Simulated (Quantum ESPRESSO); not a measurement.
Quantum ESPRESSO run on SrSi3Au (I4mm, 5 atoms in the cell): self-consistent single point

Level of theory: LDA (PW92), PseudoDojo standard norm-conserving (LDA) pseudopotentials (plane waves; Quantum ESPRESSO).

This input was run:

```fortran
&control
  calculation = 'scf',
  prefix = 'SrSi3Au',
  outdir = './out',
  pseudo_dir = './',
  tprnfor = .true.,
  tstress = .true.,
/
&system
  ibrav = 0,
  nat = 5,
  ntyp = 3,
  ecutwfc = 80,
  occupations = 'smearing',
  smearing = 'gauss',
  degauss = 0.0073499,
/
&electrons
  conv_thr = 1.0d-10,
  mixing_beta = 0.4,
/
ATOMIC_SPECIES
Sr    87.6200  Sr.upf
Si    28.0850  Si.upf
Au   196.9666  Au.upf
ATOMIC_POSITIONS crystal
Sr    0.9990700000    0.9990700000    0.0000000000
Si    0.3785400000    0.3785400000    0.0000000000
Si    0.2558300000    0.7558300000    0.5000000000
Si    0.7558300000    0.2558300000    0.5000000000
Au    0.6332400000    0.6332400000    0.0000000000
K_POINTS automatic
7 7 7  0 0 0
CELL_PARAMETERS bohr
  -4.2746946645     4.2746946645     9.5674301457
   4.2746946645    -4.2746946645     9.5674301457
   4.2746946645     4.2746946645    -9.5674301457
```

Output, abridged:

```
     Message from routine setup:
     using ibrav=0 with symmetry is DISCOURAGED, use correct ibrav instead
     G-vector sticks info
     --------------------
     sticks:   dense  smooth     PW     G-vecs:    dense   smooth      PW
     Sum        2961    2961    859                67571    67571   10585

     bravais-lattice index     =            0
     lattice parameter (alat)  =      11.3173  a.u.
     unit-cell volume          =     699.3032 (a.u.)^3
     number of atoms/cell      =            5
     number of atomic types    =            3
     number of electrons       =        41.00
     number of Kohn-Sham states=           25
     kinetic-energy cutoff     =      80.0000  Ry
     charge density cutoff     =     320.0000  Ry
     scf convergence threshold =      1.0E-10
     mixing beta               =       0.4000
     number of iterations used =            8  plain     mixing
     Exchange-correlation= SLA  PW   NOGX NOGC
                           (   1   4   0   0   0   0   0)

     crystal axes: (cart. coord. in units of alat)
               a(1) = (  -0.377713   0.377713   0.845379 )
               a(2) = (   0.377713  -0.377713   0.845379 )
               a(3) = (   0.377713   0.377713  -0.845379 )

     reciprocal axes: (cart. coord. in units 2 pi/alat)
               b(1) = (  0.000000  1.323758  0.591450 )
               b(2) = (  1.323758  0.000000  0.591450 )
               b(3) = (  1.323758  1.323758  0.000000 )

     ./Sr.upf
     Pseudo is Norm-conserving + core correction, Zval = 10.0
     Using radial grid of 1812 points,  6 beta functions with:

     ./Si.upf
     Pseudo is Norm-conserving + core correction, Zval =  4.0
     Using radial grid of 1510 points,  6 beta functions with:

     ./Au.upf
     Pseudo is Norm-conserving + core correction, Zval = 19.0
     Using radial grid of 1324 points,  7 beta functions with:

     atomic species   valence    mass     pseudopotential
     Sr               10.00    87.62000     Sr( 1.00)
     Si                4.00    28.08500     Si( 1.00)
     Au               19.00   196.96660     Au( 1.00)

      8 Sym. Ops. (no inversion) found

   Cartesian axes

     site n.     atom                  positions (alat units)
         1        Sr     tau(   1) = (   0.0000000   0.0000000   1.6891865  )
         2        Si     tau(   2) = (   0.0000000   0.0000000   0.6400199  )
         3        Si     tau(   3) = (   0.3777126   0.0000000   0.4325468  )
         4        Si     tau(   4) = (   0.0000000   0.3777126   0.4325468  )
         5        Au     tau(   5) = (   0.0000000   0.0000000   1.0706561  )

     number of k points=    40  Gaussian smearing, width (Ry)=  0.0073
                       cart. coord. in units 2pi/alat
        k(    1) = (   0.0000000   0.0000000   0.0000000), wk =   0.0058309
        k(    2) = (   0.1891083   0.1891083   0.0000000), wk =   0.0233236
        k(    3) = (   0.3782165   0.3782165   0.0000000), wk =   0.0233236
   [... 37 lines left out ...]

     Dense  grid:    67571 G-vectors     FFT dimensions: (  72,  72,  72)

     Initial potential from superposition of free atoms

     starting charge      40.9912, renormalised to      41.0000

     Self-consistent Calculation

     iteration #  1     ecut=    80.00 Ry     beta= 0.40
     Davidson diagonalization with overlap
     ethr =  1.00E-02,  avg # of iterations =  5.0

     total energy              =    -389.12202407 Ry
     estimated scf accuracy    <       0.62505018 Ry

     iteration #  2     ecut=    80.00 Ry     beta= 0.40
     Davidson diagonalization with overlap
     ethr =  1.52E-03,  avg # of iterations =  2.1

     total energy              =    -389.34489150 Ry
     estimated scf accuracy    <       0.25325840 Ry

     iteration #  3     ecut=    80.00 Ry     beta= 0.40
     Davidson diagonalization with overlap
     ethr =  6.18E-04,  avg # of iterations =  2.0

     total energy              =    -389.37277829 Ry
     estimated scf accuracy    <       0.01273571 Ry

   [... 8 blocks of this kind left out ...]

     iteration # 12     ecut=    80.00 Ry     beta= 0.40
     Davidson diagonalization with overlap
     ethr =  7.03E-12,  avg # of iterations =  2.6

     total energy              =    -389.37730707 Ry
     estimated scf accuracy    <          1.7E-10 Ry

     iteration # 13     ecut=    80.00 Ry     beta= 0.40
     Davidson diagonalization with overlap
     ethr =  4.23E-13,  avg # of iterations =  2.0

     End of self-consistent calculation

          k = 0.0000 0.0000 0.0000 (  8427 PWs)   bands (ev):

   -96.7367 -47.9308 -47.9308 -47.9306 -25.1428  -7.2789  -7.1736  -7.1736
    -1.1669   3.1546   3.5011   4.2414   4.2414   5.0924   5.7723   6.3039
     6.4918   7.2846   7.2846  10.1369  10.3651  10.3651  10.6923  13.7332
    13.7332

          k = 0.1891 0.1891 0.0000 (  8425 PWs)   bands (ev):

   -96.7367 -47.9309 -47.9309 -47.9306 -25.1418  -7.2750  -7.1946  -7.1874
    -0.8756   2.8154   3.4597   4.1396   4.2974   5.0024   5.5169   6.1332
     6.3546   7.6016   8.4747   9.0348   9.1232  10.8131  12.1797  12.2997
    13.7697

   [... 38 blocks of this kind left out ...]

     the Fermi energy is    10.2069 ev

!    total energy              =    -389.37730707 Ry
     estimated scf accuracy    <          1.9E-12 Ry
     smearing contrib. (-TS)   =      -0.00035794 Ry
     internal energy E=F+TS    =    -389.37694913 Ry

     The total energy is F=E-TS. E is the sum of the following terms:
     one-electron contribution =    -190.69994975 Ry
     hartree contribution      =     108.69136406 Ry
     xc contribution           =     -76.15077068 Ry
     ewald contribution        =    -231.21759276 Ry

     convergence has been achieved in  13 iterations

     Forces acting on atoms (cartesian axes, Ry/au):

     atom    1 type  1   force =     0.00000000    0.00000000    0.00051251
     atom    2 type  2   force =     0.00000000    0.00000000    0.00123361
     atom    3 type  2   force =     0.00000000   -0.00000000   -0.00538540
     atom    4 type  2   force =    -0.00000000    0.00000000   -0.00538540
     atom    5 type  3   force =     0.00000000    0.00000000    0.00902468

     Total force =     0.011884     Total SCF correction =     0.000001

          total   stress  (Ry/bohr**3)                   (kbar)     P=      -85.23
  -0.00058382   0.00000000   0.00000000          -85.88        0.00        0.00
   0.00000000  -0.00058382   0.00000000            0.00      -85.88        0.00
   0.00000000  -0.00000000  -0.00057041            0.00       -0.00      -83.91

   JOB DONE.
```

The run converged in 13 iterations.

The starting cell comes from a database of computed structures (which also holds hypothetical and non-ambient phases and stackings), without a prior relaxation at this level. Its lattice was rescaled by a random factor within 2.5 % of one. With a pressure of about -9 GPa the cell is away from its equilibrium volume at this level.

Cost on one core of a shared machine: roughly 5 min.
